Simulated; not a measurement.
**Cubic perovskite CsCdF3: properties by level of theory**

```json
[
 {"level (code)": "PBE", "lattice constant a (Å)": "(withheld)", "enthalpy of formation (eV/atom)": "-2.443"},
 {"level (code)": "PBEsol", "lattice constant a (Å)": "4.461", "enthalpy of formation (eV/atom)": "-2.449"},
 {"level (code)": "PBE-D3(BJ)", "lattice constant a (Å)": "4.521", "enthalpy of formation (eV/atom)": "(withheld)"}
]
```

Q: Complete the blanks.

A: 
- PBE, lattice constant a (Å): 4.554
- PBE-D3(BJ), enthalpy of formation (eV/atom): -2.485

Caveats: the relaxation could not lower the start's symmetry, so the cell can be a saddle point above a distorted one (PBE, PBEsol, PBE-D3(BJ)). The program's density-functional and Hartree–Fock values are scalar-relativistic unless marked +SOC, with PAW data made under PBE.

Computed values are for the static lattice. A second code gives enthalpies of formation lower by about 0.08 eV per F atom, so their absolute values are less certain than the digits suggest.
